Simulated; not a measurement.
Take MgB$_{2}$ (space group P6/mmm, No. 191; relaxed with 0.1 eV smearing) as the base.

```yaml
crystal:
  lattice:
    - [3.07530, 0.00000, 0.00000]
    - [-1.53765, 2.66329, 0.00000]
    - [0.00000, 0.00000, 3.52482]
  atoms:
    - { symbol: Mg, position: [0.00000, 0.00000, 0.00000] }
    - { symbol: B, position: [0.66667, 0.33333, 0.50000] }
    - { symbol: B, position: [0.33333, 0.66667, 0.50000] }
```

Cartesian axes are those of the cell as printed.

Level of theory: PBE, no spin-orbit coupling.

Now apply this change: the cell is compressed by 2.50 % along z with no lateral relaxation; the atoms relax in the strained cell.

Problem. Predict the stress tensor and what it implies for the stiffness.

Solution. Stress of the strained cell less that of the base (GPa, compression positive):
```
    1.0     0.0     0.0
    0.0     1.0     0.0
    0.0     0.0     6.8
```

Then −Δσ_ii/ε with ε = -0.0250 gives secant stiffness values (nonlinear terms included at this strain): C33 ≈ 274 GPa, C13 ≈ 42 GPa and C23 ≈ 42 GPa.

As a check, the harmonic strain energy −½ V₀ Δσ:ε is 5.1 meV/atom; the computed energy rise is 5.1 meV/atom.

Whether these cells are dynamically stable was not tested. All final runs are without spin polarisation.
